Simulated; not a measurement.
## Effective masses and thermopower of RbH (Fm-3m)

Input:

```xyz
2
Lattice="0.0000 3.0248 3.0248 3.0248 0.0000 3.0248 3.0248 3.0248 0.0000" Properties=species:S:1:pos:R:3 pbc="T T T"
Rb     3.0248     3.0248     3.0248
H      0.0000     0.0000     0.0000
```

Level of theory: PBE, rigid bands (plane waves, PAW, scalar-relativistic). Condition of this run: functional PBE, cell relaxed with it. Geometry: cell and atoms relaxed with PBE.

```json
{
 "band_gap": "2.92 eV",
 "electron conductivity mass (300 K, dilute)": "0.50 mₑ",
 "hole conductivity mass (300 K, dilute)": "1.10 mₑ",
 "effective density of states N_c (300 K)": "3.8e19 cm⁻³",
 "effective density of states N_v (300 K)": "1.6e20 cm⁻³",
 "density_of_states_mass_electrons": "1.33 mₑ",
 "density_of_states_mass_holes": "3.5 mₑ",
 "Seebeck coefficient, n-type 1e19 cm⁻³, 300 K": "-329 μV/K",
 "best n-type power factor at 300 K for τ = 10 fs (best axis; densities from 1e16 to 1e21 cm⁻³ tried, whether or not they can be reached)": "12.2 μW/(cm·K²) at 1e20 cm⁻³",
 "Seebeck coefficient, p-type 1e19 cm⁻³, 300 K": "453 μV/K"
}
```

Rigid bands; masses and Seebeck coefficients take one relaxation time τ for all states and one kind of carrier; polarons and phonon drag are left out. Spin-orbit coupling is left out; where it splits the top of the valence band, N_v and the p-type Seebeck coefficient come out somewhat high without it.

Formula and space group known from diffraction (Crystallography Open Database), not checked to be the room-temperature form: RbH (Fm-3m).
